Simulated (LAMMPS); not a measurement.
LAMMPS 22 Jul 2025, classical MD, EAM (NiAlH_jea.eam.alloy): NiAl, 54000 atoms.

```json
{
  "task": "MD, nve",
  "potential": "EAM, NiAlH_jea.eam.alloy",
  "copies_of_the_repeat_unit": "30×30×30",
  "shape (slab and sphere leave vacuum in the box)": "bulk",
  "temperature": "800 K",
  "steps": "800",
  "timestep": "2 fs",
  "neighbor_skin": "2 Å",
  "neigh_modify": "every 1 delay 0 check yes",
  "thermo": "100",
  "newton": "on (default)",
  "atom_modify sort (bins of 2 Å where set)": "1000 (default)",
  "comm_style": "brick (default)",
  "box": "86.6 × 86.6 × 86.6 Å",
  "start": "generated B2 lattice, warmed in an untimed run",
  "compared_values": "energy and forces of the first step, drift over the run"
}
```

Machine: one whole node, Arm Neoverse V2, 96 cores on 1 socket, no SMT, 1 L3 cache group.

Wall times, medians of two to five repeats, each run alone on the node (launch to exit). Unless noted, each process is bound to its own block of adjacent cores. Build: PyPI wheel: MPICH, OPENMP and OPT packages. Other compilers and libraries give other times. Scratch files lie in a memory file system. A preparatory run goes ahead and isn't timed.

Measured so far:

```
cores    layout  wall time
-----  --------  ---------
2       2 ranks       27 s
4       4 ranks       14 s
8       8 ranks      7.2 s
16     16 ranks      3.8 s
32     32 ranks      2.1 s
48     48 ranks      1.5 s
```

Q: Still to be tried: 64 ranks; 88 ranks. How far does this job scale usefully (efficiency of one half or more)?

A: Efficiency, counted from 2 cores, stays above one half up to 88 cores, the most tried. The shortest time, 1.1 s, comes at 88 cores. The share that grows most is that of set-up, start and exit outside the loop: from 0.75 % of the time on 2 cores to 27 % on 88. The largest part on 88 cores, pair forces (Pair), takes 26 s on 2 and 0.66 s there.

```csv
cores,layout,wall time,speed-up over 2,efficiency,core-seconds
2,2 ranks,27 s,1.0×,100 %,55
4,4 ranks,14 s,2.0×,98 %,56
8,8 ranks,7.2 s,3.8×,95 %,57
16,16 ranks,3.8 s,7.1×,89 %,62
32,32 ranks,2.1 s,13×,82 %,67
48,48 ranks,1.5 s,18×,75 %,73
64,64 ranks,1.2 s,22×,70 %,79
88,88 ranks,1.1 s,25×,58 %,95
```
